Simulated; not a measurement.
```
CELL_PARAMETERS angstrom
     11.70870     0.00000     0.00137
      0.00000    11.70737     0.00090
      0.00137     0.00090    11.71235
ATOMIC_POSITIONS crystal
  Ga 0.50044 0.00034 0.00037
  In 0.74963 0.25045 0.99560
  In 0.74807 0.99602 0.25168
  Ga 0.00128 0.99522 0.99486
  In 0.25017 0.24824 0.99822
  In 0.50210 0.49985 0.00228
  Ga 0.75444 0.75062 0.00064
  Ga 0.25164 0.99787 0.25337
  Ga 0.49773 0.24864 0.25484
  Ga 0.75229 0.50436 0.25196
  Ga 0.49736 0.00139 0.50045
  Ga 0.75054 0.24929 0.50327
  Ga 0.75240 0.99991 0.74866
  Ga 0.99737 0.50427 0.99825
  In 0.24670 0.75147 0.00207
  In 0.00232 0.25180 0.25328
  Ga 0.24794 0.50234 0.25539
  Ga 0.50033 0.75265 0.25298
  Ga 0.00136 0.99828 0.50377
  Ga 0.24976 0.24828 0.50244
  In 0.49995 0.49769 0.49819
  Ga 0.75394 0.74991 0.50059
  Ga 0.24820 0.00210 0.74512
  Ga 0.49989 0.24543 0.74533
  Ga 0.75624 0.49982 0.74718
  Ga 0.00027 0.74786 0.25160
  Ga 0.00024 0.50229 0.50204
  Ga 0.24538 0.75274 0.49754
  Ga 0.99983 0.25011 0.74618
  Ga 0.24288 0.49767 0.74600
  In 0.50197 0.75366 0.74836
  Ga 0.99801 0.75030 0.74745
  As 0.61301 0.12687 0.12557
  As 0.87460 0.38710 0.12412
  As 0.87536 0.12344 0.38830
  As 0.12419 0.11048 0.12472
  As 0.37325 0.37544 0.13983
  As 0.63141 0.63385 0.13196
  As 0.88318 0.86894 0.11976
  As 0.37339 0.12558 0.37732
  As 0.63328 0.36782 0.36887
  As 0.87637 0.62616 0.37701
  As 0.62534 0.12315 0.62377
  As 0.87648 0.37478 0.62344
  As 0.88250 0.11969 0.86829
  As 0.11884 0.61820 0.13164
  As 0.38160 0.88027 0.13071
  As 0.13189 0.38151 0.38510
  As 0.36880 0.63291 0.37057
  As 0.61870 0.86810 0.38539
  As 0.12446 0.12605 0.62393
  As 0.36832 0.36771 0.63054
  As 0.63875 0.62452 0.62401
  As 0.87503 0.87438 0.62431
  As 0.38115 0.11716 0.86744
  As 0.62437 0.37561 0.85853
  As 0.87492 0.62649 0.87359
  As 0.12247 0.87546 0.37467
  As 0.12361 0.62731 0.62367
  As 0.36721 0.88082 0.61771
  As 0.11602 0.38009 0.87003
  As 0.36705 0.61834 0.86751
  As 0.63300 0.88148 0.88261
  As 0.12080 0.87941 0.86515
```

The mixing enthalpy is taken against the end members in the zinc blende type, relaxed in the same cell and mesh.

Calculation: PBE (plane waves to 420 eV, PAW). Spin–orbit coupling is left out; PBE gaps are too small against experiment. Its k-point mesh 2×2×2 shifted by 0.5, 0.5, 0.5, Fermi–Dirac width 0.01 eV.

Problem. Give the composition and order of this alloy cell, and its volume, bond lengths, mixing enthalpy and gap.

Solution. A 64-atom cell of (Ga,In)As started in the zinc blende structure, site fractions Ga 0.750, In 0.250, short-range order -0.06 among the nearest mixed sites of the first mixed sublattice (0 is random, a negative value favours unlike neighbours), space group P1 at the end.
| Item | Result |
|---|---|
| volume per atom | 25.09 Å³ |
| As–Ga bonds (within 1.22 times the sum of covalent radii) | 2.500 Å on average, from 2.462 to 2.537 (96) |
| As–In bonds (within 1.22 times the sum of covalent radii) | 2.648 Å on average, from 2.622 to 2.665 (32) |
| mixing enthalpy per site of the mixed sublattice | 23 meV |
| departure of the mean lattice parameter from Vegard's line | under 0.15 %, inside the noise of the relaxations |
| PBE gap over the mesh and listed points off it | closed or nearly so |
